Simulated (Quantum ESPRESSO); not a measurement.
The steps of a band-structure calculation for MgCu (P2/m, 4 atoms in the cell) with Quantum ESPRESSO.

Method of the run: PBEsol, SSSP 1.1.2 efficiency (PBE) pseudopotentials (plane waves; Quantum ESPRESSO 7.5).

Step 1 (scf):

```fortran
&control
   calculation = 'scf',
   outdir = './tmp',
   pseudo_dir = './',
   tprnfor = .true.,
   tstress = .true.,
/
&system
   ibrav = 0,
   nat = 4,
   ntyp = 2,
   ecutwfc = 50,
   ecutrho = 400,
   occupations = 'smearing',
   smearing = 'fermi-dirac',
   degauss = 0.0073499,
   input_dft = 'pbesol',
/
&electrons
   conv_thr = 1.0d-10,
   mixing_beta = 0.3,
/
ATOMIC_SPECIES
Mg    24.3050  Mg.pbe-n-kjpaw_psl.0.3.0.UPF
Cu    63.5460  Cu_pbe_v1.2.uspp.F.UPF
ATOMIC_POSITIONS alat
Mg    0.7464983052    0.3504914055    0.2591573668
Mg    0.2509081784    0.3504914055    0.7414888620
Cu    0.7506166342    0.0000000000    0.7652341970
Cu    0.2467898493    0.0000000000    0.2354120318
K_POINTS automatic
4 5 4  0 0 0
CELL_PARAMETERS angstrom
   4.4179400000     0.0000000000     0.0000000000
   0.0000000000     3.0969000000     0.0000000000
  -0.0114580000     0.0000000000     4.4207950000
```

Step 2 (bands):

```fortran
&control
   calculation = 'bands',
   outdir = './tmp',
   pseudo_dir = './',
   verbosity = 'high',
/
&system
   ibrav = 0,
   nat = 4,
   ntyp = 2,
   ecutwfc = 50,
   ecutrho = 400,
   occupations = 'smearing',
   smearing = 'fermi-dirac',
   degauss = 0.0073499,
   nbnd = 29,
   input_dft = 'pbesol',
/
&electrons
   conv_thr = 1.0d-10,
   startingwfc = 'random',
   diago_thr_init = 1.0d-6,
   diagonalization = 'cg',
/
ATOMIC_SPECIES
Mg    24.3050  Mg.pbe-n-kjpaw_psl.0.3.0.UPF
Cu    63.5460  Cu_pbe_v1.2.uspp.F.UPF
ATOMIC_POSITIONS alat
Mg    0.7464983052    0.3504914055    0.2591573668
Mg    0.2509081784    0.3504914055    0.7414888620
Cu    0.7506166342    0.0000000000    0.7652341970
Cu    0.2467898493    0.0000000000    0.2354120318
K_POINTS crystal_b
14
  0.00000000   0.00000000   0.00000000   7  ! G
  0.00000000   0.00000000   0.50000000   7  ! Y
 -0.49870827   0.00000000   0.50129341   2  ! H
 -0.50000000   0.00000000   0.50000000  10  ! C
 -0.50000000   0.50000000   0.50000000   2  ! E
 -0.50129173   0.50000000   0.49870659   7  ! M1
 -0.50000000   0.50000000   0.00000000  10  ! A
 -0.50000000   0.00000000   0.00000000   7  ! X
 -0.50129173   0.00000000   0.49870659   1  ! H1
 -0.49870827   0.50000000   0.50129341   7  ! M
  0.00000000   0.50000000   0.50000000   7  ! D
  0.00000000   0.50000000   0.00000000   1  ! Z
  0.00000000   0.00000000   0.50000000  10  ! Y
  0.00000000   0.50000000   0.50000000   1  ! D
CELL_PARAMETERS angstrom
   4.4179400000     0.0000000000     0.0000000000
   0.0000000000     3.0969000000     0.0000000000
  -0.0114580000     0.0000000000     4.4207950000
```

Step 3 (bands.x):

```fortran
&bands
   outdir = './tmp',
   filband = 'bands.dat',
   lsym = .false.,
/
```

Output of bands (abridged):

```
     file Mg.pbe-n-kjpaw_psl.0.3.0.UPF: wavefunction(s)  3S renormalized

     Atomic positions and unit cell read from directory:
     ./tmp/pwscf.save/

     Message from routine setup:
     using ibrav=0 with symmetry is DISCOURAGED, use correct ibrav instead
     G-vector sticks info
     --------------------
     sticks:   dense  smooth     PW     G-vecs:    dense   smooth      PW
   [... lines left out ...]
     unit-cell volume          =     408.1727 (a.u.)^3
     number of k points=    79  Fermi-Dirac smearing, width (Ry)=  0.0073
   [... lines left out ...]
        k(    2) = (   0.0000000   0.0000000   0.0713824), wk =   0.0253165
        k(    3) = (   0.0000000   0.0000000   0.1427649), wk =   0.0253165
   [... 76 lines left out ...]

     Dense  grid:    55161 G-vectors     FFT dimensions: (  54,  40,  54)

     Smooth grid:    19475 G-vectors     FFT dimensions: (  40,  27,  40)

     The potential is recalculated from file :
     ./tmp/pwscf.save/charge-density

     Band Structure Calculation
     CG style diagonalization

     ethr =  1.00E-06,  avg # of iterations = 42.5

     End of band structure calculation

          k = 0.0000 0.0000 0.0000 (  2453 PWs)   bands (ev):

  -103.7121-103.7112 -61.1176 -61.1175 -61.1093 -61.1081 -61.1049 -61.1037
     0.6749   4.9644   5.4365   5.4701   5.4851   6.0755   6.0797   6.3137
     6.3225   6.3311   6.6018   7.9168   7.9304   9.0674  11.8302  15.1486
    15.2423  15.4480  16.8166  16.9392  21.3098

          k = 0.0000 0.0000 0.0714 (  2448 PWs)   bands (ev):

  -103.7117-103.7113 -61.1182 -61.1174 -61.1091 -61.1080 -61.1053 -61.1032
     0.7155   4.9632   5.4102   5.4757   5.4907   6.0784   6.0823   6.3047
     6.3189   6.3282   6.5535   7.5482   8.0011   9.4121  11.9911  14.7388
    14.9531  15.4911  17.1349  17.3236  21.4641

   [... 77 blocks of this kind left out ...]
```

Output of bands.x (abridged):

```
     Reading xml data from directory:

     ./tmp/pwscf.save/
     file Mg.pbe-n-kjpaw_psl.0.3.0.UPF: wavefunction(s)  3S renormalized

     G-vector sticks info
     --------------------
     sticks:   dense  smooth     PW     G-vecs:    dense   smooth      PW
     Sum        1553     775    239                55161    19475    3319

     Reading collected, re-writing distributed wavefunctions
     high-symmetry point:  0.0000 0.0000 0.0000   x coordinate   0.0000
     high-symmetry point:  0.0000 0.0000 0.4997   x coordinate   0.4997
     high-symmetry point: -0.4987 0.0000 0.4997   x coordinate   0.9984
     high-symmetry point: -0.5000 0.0000 0.4984   x coordinate   1.0002
     high-symmetry point: -0.5000 0.7133 0.4984   x coordinate   1.0002
     high-symmetry point: -0.5013 0.7133 0.4971   x coordinate   1.0020
   [... 3 lines left out ...]
     high-symmetry point: -0.4987 0.7133 0.4997   x coordinate   1.0020
     high-symmetry point:  0.0000 0.7133 0.4997   x coordinate   1.0020
     high-symmetry point:  0.0000 0.7133 0.0000   x coordinate   1.0020
     high-symmetry point:  0.0000 0.0000 0.4997   x coordinate   1.0020
     high-symmetry point:  0.0000 0.7133 0.4997   x coordinate   1.0020

     Plottable bands (eV) written to file bands.dat.gnu
     Bands written to file bands.dat

   JOB DONE.
```

The x coordinates from bands.x are wrong after C: it takes the normal steps that follow the very short H–C piece for jumps in the path and gives them no length. C–E and the later long segments thus collapse in bands.dat.gnu. The band energies aren't affected, but a plot needs x rebuilt from the k-points.

The starting cell comes from a database of computed structures (which also holds hypothetical and non-ambient phases and stackings), without a prior relaxation at this level. Spin polarisation is off.
